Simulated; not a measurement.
The structure below was relaxed with DFT with PBE, PAW potentials and a 420 eV plane-wave cutoff, scalar-relativistic without spin-orbit coupling, earlier PAW set.

```xyz
2
Lattice="0.0000 3.6578 3.6578 3.6578 0.0000 3.6578 3.6578 3.6578 0.0000" Properties=species:S:1:pos:R:3 pbc="T T T"
I      5.4867     5.4867     5.4867
Hg     0.0000     0.0000     0.0000
```

### Question
Find the space group and the Wyckoff positions.

### Answer
Space group F-43m (No. 216); a = 7.3156 Å, b = 7.3156 Å, c = 7.3156 Å, α = 90.00°, β = 90.00°, γ = 90.00°

```csv
atom,site,symmetry,x,y,z
I,4c,-43m,0.2500,0.2500,0.2500
Hg,4a,-43m,0.0000,0.0000,0.0000
```

### Question
Describe the coordination.

### Answer
The crystal has 8 atoms in its conventional cell. Lattice parameters: a = b = c = 7.316 Å, α = β = γ = 90.00°. I sees 4 Hg at 3.168 Å (tetrahedral). Hg has 4 I at 3.168 Å (tetrahedral). (Neighbours: up to the widest gap in distance over summed covalent radii, below 1.35, at either atom; cation-cation and far metal-metal contacts left out.)

No phonon test of stability was made. All final runs are without spin polarisation. An odd electron count without spin: HgI. The cell was made from HgTe by this change: Te → I; the result is a hypothetical phase, not in the database extracts checked.
